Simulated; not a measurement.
Start from InAs in the zinc blende structure (space group F-43m, No. 216; a = 6.109 Å).

Structures relaxed with r2SCAN (PAW; 500 eV plane waves; without spin-orbit coupling).

Base:

Simulated powder pattern, Cu Kα, λ = 1.54184 Å (kinematic, ideal powder, no thermal factors, no anomalous dispersion; the 14 strongest lines at most, above 2 %, up to 2θ = 90°):

| 2θ (°) | I/Imax (%) | hkl |
|---|---|---|
| 25.25 | 100 | (111) |
| 29.24 | 4.1 | (200) |
| 41.82 | 74 | (220) |
| 49.48 | 47 | (311) |
| 60.63 | 12 | (400) |
| 66.74 | 19 | (331) |
| 76.37 | 24 | (422) |
| 81.95 | 14 | (511) |

It is then changed as follows: Ga replaces 25.0 % of the In, ordered in a cell of 8 atoms (starting symmetry P-4m2) and fully relaxed.

Starting cell:

```
In3GaAs4
1.0
    0.00000    -3.00227    -3.00227
    0.00000    -3.00227     3.00227
  -12.00909     0.00000     0.00000
As Ga In
4 1 3
Direct
  0.50000   0.00000   0.62500
  0.00000   0.50000   0.37500
  0.50000   0.00000   0.12500
  0.00000   0.50000   0.87500
  0.00000   0.00000   0.00000
  0.50000   0.50000   0.75000
  0.00000   0.00000   0.50000
  0.50000   0.50000   0.25000
```

After the change:

Simulated powder pattern, Cu Kα, λ = 1.54184 Å (kinematic, ideal powder, no thermal factors, no anomalous dispersion; the 14 strongest lines at most, above 2 %, up to 2θ = 90°):

```csv
2θ (°),I/Imax (%),hkl
25.72,100,(102)
42.57,48,(114)
42.71,25,(200)
50.28,14,(106)
50.52,31,(212)
61.57,3.4,(008)
61.99,8.1,(220)
68.05,11,(216)
68.25,6.1,(302)
77.83,6.9,(208)
78.11,16,(314)
83.40,2.7,(1 0 10)
83.76,3.2,(306)
83.95,6.9,(322)
```

The indices refer to each structure's own conventional cell; one index is shown for lines that coincide. The space group is now P-4m2 (No. 115).

These are small ordered cells, not random alloys; other orderings at the same x differ. Stability against distortions was not tested.
